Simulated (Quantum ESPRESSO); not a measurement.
Output of a Quantum ESPRESSO run (abridged):

```
     G-vector sticks info
     --------------------
     sticks:   dense  smooth     PW     G-vecs:    dense   smooth      PW
     Sum         595     301     91                18749     6693    1165

     bravais-lattice index     =            4
     lattice parameter (alat)  =       5.1798  a.u.
     unit-cell volume          =     194.3866 (a.u.)^3
     number of atoms/cell      =            2
     number of atomic types    =            2
     number of electrons       =        30.00
     number of Kohn-Sham states=           19
     kinetic-energy cutoff     =      40.0000  Ry
     charge density cutoff     =     320.0000  Ry
     scf convergence threshold =      1.0E-10
     mixing beta               =       0.4000
     number of iterations used =            8  plain     mixing
     Exchange-correlation= SLA  PW   PSX  PSC
                           (   1   4  10   8   0   0   0)

     crystal axes: (cart. coord. in units of alat)
               a(1) = (   1.000000   0.000000   0.000000 )
               a(2) = (  -0.500000   0.866025   0.000000 )
               a(3) = (   0.000000   0.000000   1.615055 )

     reciprocal axes: (cart. coord. in units 2 pi/alat)
               b(1) = (  1.000000  0.577350 -0.000000 )
               b(2) = (  0.000000  1.154701  0.000000 )
               b(3) = (  0.000000 -0.000000  0.619174 )

     ./tc_pbesol_v1.uspp.F.UPF
     Pseudo is Ultrasoft + core correction, Zval = 15.0
     Using radial grid of  965 points,  6 beta functions with:
     Q(r) pseudized with  8 coefficients,  rinner =    1.300   1.300   1.300
                                                       1.300   1.300

     ./re_pbesol_v1.2.uspp.F.UPF
     Pseudo is Ultrasoft + core correction, Zval = 15.0
     Using radial grid of  981 points,  8 beta functions with:
     Q(r) pseudized with  8 coefficients,  rinner =    1.150   1.150   1.150
                                                       1.150   1.150   1.150
                                                       1.150

     atomic species   valence    mass     pseudopotential
     Tc               15.00    97.90720     Tc( 1.00)
     Re               15.00   186.20700     Re( 1.00)

      6 Sym. Ops. (no inversion) found

     point group C_3v (3m)
     there are  3 classes
   Cartesian axes

     site n.     atom                  positions (alat units)
         1        Tc     tau(   1) = (   0.5000000   0.2886751   0.0182404  )
         2        Re     tau(   2) = (   0.0000000   0.0000000   0.8075273  )

   Crystallographic axes

     site n.     atom                  positions (cryst. coord.)
         1        Tc     tau(   1) = (  0.6666667  0.3333333  0.0112940  )
         2        Re     tau(   2) = (  0.0000000  0.0000000  0.5000000  )

     number of k points=    40  Fermi-Dirac smearing, width (Ry)=  0.0073
                       cart. coord. in units 2pi/alat
        k(    1) = (   0.0000000   0.0000000   0.0000000), wk =   0.0062500
        k(    2) = (   0.0000000   0.0000000   0.1238348), wk =   0.0125000
        k(    3) = (   0.0000000   0.0000000   0.2476696), wk =   0.0125000
   [... 37 lines left out ...]

     Dense  grid:    18749 G-vectors     FFT dimensions: (  30,  30,  48)

     Smooth grid:     6693 G-vectors     FFT dimensions: (  24,  24,  36)

     Initial potential from superposition of free atoms

     starting charge      28.4999, renormalised to      30.0000

     negative rho (up, down):  2.760E-01 0.000E+00

     Self-consistent Calculation

     iteration #  1     ecut=    40.00 Ry     beta= 0.40
     Davidson diagonalization with overlap

---- Real-time Memory Report at c_bands before calling an iterative solver
           215 MiB given to the printing process from OS
            36 MiB allocation reported by mallinfo(arena+hblkhd)
------------------
     ethr =  1.00E-02,  avg # of iterations =  2.0

     negative rho (up, down):  2.782E-01 0.000E+00

     total energy              =    -364.48023740 Ry
     estimated scf accuracy    <       1.00395488 Ry

     iteration #  2     ecut=    40.00 Ry     beta= 0.40
     Davidson diagonalization with overlap

---- Real-time Memory Report at c_bands before calling an iterative solver
           230 MiB given to the printing process from OS
            44 MiB allocation reported by mallinfo(arena+hblkhd)
------------------
     ethr =  3.35E-03,  avg # of iterations =  2.0

     negative rho (up, down):  2.804E-01 0.000E+00

     total energy              =    -364.49525610 Ry
     estimated scf accuracy    <       0.16518538 Ry

     iteration #  3     ecut=    40.00 Ry     beta= 0.40
     Davidson diagonalization with overlap

---- Real-time Memory Report at c_bands before calling an iterative solver
           230 MiB given to the printing process from OS
            45 MiB allocation reported by mallinfo(arena+hblkhd)
------------------
     ethr =  5.51E-04,  avg # of iterations =  3.0

     negative rho (up, down):  2.792E-01 0.000E+00

     total energy              =    -364.46734609 Ry
     estimated scf accuracy    <       1.09674808 Ry

   [... 7 blocks of this kind left out ...]

     iteration # 11     ecut=    40.00 Ry     beta= 0.40
     Davidson diagonalization with overlap

---- Real-time Memory Report at c_bands before calling an iterative solver
           232 MiB given to the printing process from OS
            46 MiB allocation reported by mallinfo(arena+hblkhd)
------------------
     ethr =  1.86E-11,  avg # of iterations =  2.1

     negative rho (up, down):  2.774E-01 0.000E+00

     total energy              =    -364.56317604 Ry
     estimated scf accuracy    <          6.3E-10 Ry

     iteration # 12     ecut=    40.00 Ry     beta= 0.40
     Davidson diagonalization with overlap

---- Real-time Memory Report at c_bands before calling an iterative solver
           232 MiB given to the printing process from OS
            46 MiB allocation reported by mallinfo(arena+hblkhd)
------------------
     ethr =  2.09E-12,  avg # of iterations =  1.9

     negative rho (up, down):  2.774E-01 0.000E+00

     End of self-consistent calculation

          k = 0.0000 0.0000 0.0000 (   833 PWs)   bands (ev):

   -56.2419 -43.0060 -18.2593 -17.5790 -17.5790 -14.9598 -14.5612 -14.5612
    14.6653  17.6852  21.9936  21.9936  22.0023  22.7545  22.7545  23.6500
    23.6500  24.7045  26.6385

     occupation numbers
     1.0000   1.0000   1.0000   1.0000   1.0000   1.0000   1.0000   1.0000
     1.0000   1.0000   1.0000   1.0000   1.0000   0.9997   0.9997   0.3370
     0.3370   0.0000   0.0000

          k = 0.0000 0.0000 0.1238 (   827 PWs)   bands (ev):

   -56.2418 -43.0066 -18.2188 -17.5781 -17.5781 -15.0153 -14.5623 -14.5623
    15.0662  17.8074  21.7517  21.8286  21.8286  22.5092  22.5092  23.5598
    24.1969  24.1969  26.6488

     occupation numbers
     1.0000   1.0000   1.0000   1.0000   1.0000   1.0000   1.0000   1.0000
     1.0000   1.0000   1.0000   1.0000   1.0000   1.0000   1.0000   0.5561
     0.0021   0.0021   0.0000

   [... 38 blocks of this kind left out ...]

     the Fermi energy is    23.5824 ev

!    total energy              =    -364.56317604 Ry
     estimated scf accuracy    <          1.0E-11 Ry
     smearing contrib. (-TS)   =      -0.00394487 Ry
     internal energy E=F+TS    =    -364.55923116 Ry

     The total energy is F=E-TS. E is the sum of the following terms:
     one-electron contribution =     -38.12435440 Ry
     hartree contribution      =      40.24027672 Ry
     xc contribution           =     -84.12234848 Ry
     ewald contribution        =    -282.55280501 Ry

     convergence has been achieved in  12 iterations

     negative rho (up, down):  2.774E-01 0.000E+00

     Forces acting on atoms (cartesian axes, Ry/au):

     atom    1 type  1   force =     0.00000000    0.00000000   -0.00844826
     atom    2 type  2   force =     0.00000000    0.00000000    0.00844826

     Total force =     0.011948     Total SCF correction =     0.000013

     negative rho (up, down):  2.774E-01 0.000E+00
          total   stress  (Ry/bohr**3)                   (kbar)     P=      -30.14
  -0.00017115   0.00000000   0.00000000          -25.18        0.00        0.00
   0.00000000  -0.00017115   0.00000000            0.00      -25.18        0.00
   0.00000000  -0.00000000  -0.00027240            0.00       -0.00      -40.07

   JOB DONE.
```

### Question
Write an input that gives this output.

### Answer
Other spellings and defaults could give the same log, and not every line can be read from it. The input that was run (DFT, PBEsol, plane waves, GBRV 1.5 ultrasoft (PBESOL) pseudopotentials):

```fortran
&CONTROL
 calculation = 'scf',
 outdir = './out',
 pseudo_dir = './',
 verbosity = 'high',
 tprnfor = .true.,
 tstress = .true.,
/
&SYSTEM
 ibrav = 4,
 celldm(1) = 5.1798379388,
 celldm(3) = 1.615054616883,
 nat = 2,
 ntyp = 2,
 ecutwfc = 40,
 ecutrho = 320,
 occupations = 'smearing',
 smearing = 'fd',
 degauss = 0.0073499,
/
&ELECTRONS
 conv_thr = 1e-10,
 mixing_beta = 0.4,
/
ATOMIC_SPECIES
Tc    97.9072  tc_pbesol_v1.uspp.F.UPF
Re   186.2070  re_pbesol_v1.2.uspp.F.UPF
ATOMIC_POSITIONS {crystal}
Tc    0.6666666667    0.3333333333    0.0112940000
Re    0.0000000000    0.0000000000    0.5000000000
K_POINTS {automatic}
8 8 5  0 0 0
```

The starting cell comes from a database of computed structures (which also holds hypothetical and non-ambient phases and stackings), without a prior relaxation at this level. Its lattice was rescaled by up to half a per cent. One atom was moved a little off its site on purpose. Spin polarisation is off. With a pressure of about -3 GPa the cell is away from its equilibrium volume at this level.
